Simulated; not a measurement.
# Sr2CrOsO6: pressure series

Consider Sr$_{2}$CrOsO$_{6}$ (space group R-3, No. 148; a = 5.4807 Å, c = 13.3235 Å (hexagonal axes); antiferromagnetic (moments cancel)).

Cell and atoms are relaxed at each pressure.

Calculations: PBEsol (plane waves to 420 eV, PAW, no spin-orbit coupling).

```tsv
P (GPa)	V (Å³/atom)
-2.00	11.680
-1.00	11.616
0.29	11.537
0.69	11.512
1.50	11.463
2.99	11.377
5.00	11.267
7.49	11.138
9.99	11.016
```

Problem. Fit a third-order Birch–Murnaghan equation of state.

Solution. Least squares on P(V) = (3B₀/2)[(V₀/V)^(7/3) − (V₀/V)^(5/3)]·[1 + (3/4)(B₀′ − 4)((V₀/V)^(2/3) − 1)] gives V₀ = 11.55 Å³/atom, B₀ = 188 GPa and B₀′ = 4.6.

Between the base and pressure 10 GPa the gap moves from 0.17 eV to 0.10 eV, a mean slope of -6.9 meV/GPa.

The magnetic state is the one reached from the starting moments; the real material's order can differ, and small cells can't hold many antiferromagnetic ones. Spin-orbit coupling, missing from the scalar runs, can matter with Os. Load acts through the strain it causes; cell and atoms are relaxed under it. No phonon test of stability was made. No other phases were tried under pressure. Seeded moments were not kept for the base. No Hubbard U is applied. A gap here joins edges of opposite spin (a spin-flip gap). A zero or small gap of Sr2CrOsO6 can be the functional's error rather than a property of the material.

The program is a quantum-chemistry and plane-wave code.
